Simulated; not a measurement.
## ZnSiP2: energy against strain

ZnSiP2 (chalcopyrite, I-42d, 18.707 Å³/atom at rest, c along z) under a strain ε along a (axis x), the other axes held. PBEsol in a plane-wave DFT program (PAW, default set), 420 eV, 9×9×9 Γ-centred mesh, Fermi-Dirac smearing 0.05 eV; ions are relaxed within the symmetry of each cell.

Here s stands for strain and y for E less E0.

```csv
strain (%),E less E0 (meV/atom)
-3.00,?
-1.50,1.92
-0.75,0.48
0.00,0.00
0.75,0.47
1.50,1.87
```

Fit y of the 5 rows that show it with a parabola. Least squares gives y = 0.001 - 0.0147·s + 0.8419·s². Residuals (row less fit): 0.003, -0.006, -0.001, 0.006, -0.003; standard error 0.007 (degrees of freedom: 2). Twice the quadratic coefficient over the volume, 2 × 0.8419 meV × 10⁴ × 0.1602 / 18.707 Å³, is the elastic constant C11 = 144 ± 0.6 GPa.

What does the fit predict for y at s = -3.00, and how far is the calculated value from it?

y = 0.001 - 0.0147 × (-3.00) + 0.8419 × (-3.00)² = 7.622 meV/atom. The calculation gives 7.77 meV/atom, 0.148 meV/atom above the prediction (1.9 % of the range of y in the table). The row lies outside the fitted rows, so this is an extrapolation. From the scatter of the fitted rows alone, a prediction at this place has a standard error of 0.028 meV/atom, so the miss is 5.3 times that.

One order more, fitted to all 9 runs of the series, follows each within 0.01, so the miss is the next term of a smooth law. Rows are the converged runs of the series near zero and its far end; series whose fitted rows scatter by over a few per cent of the range, as at a crossing or softening among them, aren't shown in this form. Most that stay on the fit to the last digits aren't either.
